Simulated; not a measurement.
One pseudomorphic plane of X on fcc Cu (111), continuing the host's stacking (six planes of the host, 1x1 cell of 5.71 Å², clean work function 4.80 eV). ΔE counts an X atom from its bulk element. E_seg is the energy of the plane on top less that of the same plane lying second, under one plane of the host, at equal numbers of atoms (made equal with bulk Cu); a negative value keeps X outside. χ is Pauling's electronegativity. These are constructed structures, held to the host's lattice; rows with a moment ran spin-polarised from parallel moments in the plane, the only order that a 1x1 cell holds, and a change of moment is part of their E_seg. Rows without one ran without spin, so that magnetism in the planes of the other d metals, all squeezed on this host, was not tested.

The numbers are results of PBE (plane waves to 420 eV, PAW), not measurements.

```json
[
 {"X": "In", "χ": "1.78", "ΔE (eV)": "1.47", "Δφ (eV)": "?", "E_seg (eV)": "-0.50", "moment of the cell, X on top / second (μB)": "–"},
 {"X": "Ni", "χ": "1.91", "ΔE (eV)": "0.25", "Δφ (eV)": "0.29", "E_seg (eV)": "0.21", "moment of the cell, X on top / second (μB)": "0.4 / 0.0"},
 {"X": "Mo", "χ": "2.16", "ΔE (eV)": "1.10", "Δφ (eV)": "0.76", "E_seg (eV)": "0.09", "moment of the cell, X on top / second (μB)": "–"},
 {"X": "Os", "χ": "2.20", "ΔE (eV)": "1.02", "Δφ (eV)": "0.89", "E_seg (eV)": "0.02", "moment of the cell, X on top / second (μB)": "–"},
 {"X": "Ru", "χ": "2.20", "ΔE (eV)": "0.86", "Δφ (eV)": "0.69", "E_seg (eV)": "0.11", "moment of the cell, X on top / second (μB)": "–"},
 {"X": "Pt", "χ": "2.28", "ΔE (eV)": "-0.16", "Δφ (eV)": "0.73", "E_seg (eV)": "-0.18", "moment of the cell, X on top / second (μB)": "–"}
]
```

Fit a straight line of Δφ against χ to the other rows and predict the withheld value for In.

Least squares gives Δφ = -2.35 + (1.41) × χ, with a root-mean-square miss of 0.10 eV. For In, χ = 1.78 gives 0.16 eV; the run gave -1.56 eV, 1.72 eV away, 17.5 times that miss. Of the pairs tried (Δφ and E_seg against χ, E_seg against ΔE) this one correlates best on the rows given.

Work function. Over these 6 rows Δφ correlates with χ at r = 0.87. It runs from -1.56 eV (In) to 0.89 eV (Os), that is from 3.24 to 5.69 eV in all.

Place. E_seg is below −0.05 eV, so that the full plane is lower on top, for In, Pt; above 0.05 eV, so that it is lower under one plane of the host, for Ni, Mo, Ru.

ΔE is negative for Pt: there the strained plane on this host is lower than the bare face and X's own bulk. Alloying within the plane, relief of strain and larger cells were not tried.

Left out: 17 runs of this family that did not converge or found no flat vacuum level.
